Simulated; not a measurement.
The parent structure is Bi2Se3 in the Bi2Te3 type structure (space group R-3m, No. 166; a = 4.145 Å, c = 29.266 Å (hexagonal axes)).

The values are results of r2SCAN+rVV10/PAW, without spin-orbit coupling, not measurements.

Base values:

The volume per atom comes out as 29.02 Å³. The band gap is 0.60 eV and the electron mass is 0.45 mₑ along c, 0.11 mₑ across (at Γ).

The change: a hydrostatic pressure of 10 GPa.

### Question
How does this affect the volume per atom, band gap and electron mass?

### Answer
The volume per atom falls by 4.336 Å³, from 29.02 Å³ to 24.69 Å³; the band gap shrinks by 0.43 eV, from 0.60 eV to 0.17 eV; the electron mass changes from 0.45 mₑ along c, 0.11 mₑ across (at Γ) to 0.058 mₑ along c, 0.10 mₑ across (at Γ).

Spin-orbit coupling, missing from these runs, inverts the band edges of Bi2Se3 at Γ, so the gap, the masses and their trends under pressure hold for the scalar-relativistic bands only and can differ, even in sign of the change, in the real material. Load acts through the strain it causes; cell and atoms are relaxed under it. Masses are band curvatures over ±0.01 Å⁻¹ around the edge. Whether these cells are dynamically stable was not tested. Competing high-pressure phases were not computed. The zero or small gap of Bi2Se3 under pressure 10 GPa can change with the level of theory.
